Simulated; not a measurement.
An input (r2SCAN, PAW, 500 eV (scalar-relativistic without spin-orbit coupling)):

Input:
```yaml
crystal:
  lattice:
    - [4.0053966496, 0, 0]
    - [-2.0026983248, 3.4687752508, 0]
    - [0, 0, 6.5888689822]
  atoms:
    - { symbol: Al, position: [0.6666666667, 0.3333333333, 0.9997699712] }
    - { symbol: Al, position: [0.3333333333, 0.6666666667, 0.4997699712] }
    - { symbol: As, position: [0.6666666667, 0.3333333333, 0.6254300288] }
    - { symbol: As, position: [0.3333333333, 0.6666666667, 0.1254300288] }
basis: { ecutwfc: 500, ecutrho_ratio: 4, xc_grid: 4, fft_grid_basis: typed }
kpoints: { mp_grid: { grid: [17, 17, 9] } }
hamiltonian:
  xc: r2scan
  dispersion: none
  pseudopotentials: { kind: paw }
total_charge: 0.640812
scf: { occupations: { method: fermi_dirac, width: 0.0259 }, convergence: { dr2_threshold: 0.0000000004 } }
relax: { f_tol: 0.005, max_steps: 30 }
output: { forces: true, stress: true }
checkpoint: { write: state.ck, write_every: 1000 }
```

### Question
Which symmetry and how many k-points will the program report, and about how many plane waves at Γ?

### Answer
Space group P63mc (ITA 186) with 12 operations, k-points 165 of 2601, and 2311 plane waves at Γ.

Charged cell with a jellium background: band edges are those of the host's band count, energies are not comparable with the neutral cell, and many-body gap narrowing is missing. Stability against distortions was not tested. The cell was made from AlAs in the wurtzite structure (space group P6_3mc, No. 186; a model cell, its experimental status unchecked) by this change: holes 7.0×10^21 cm⁻³. This is not the structure that AlAs has at room temperature and ambient pressure.
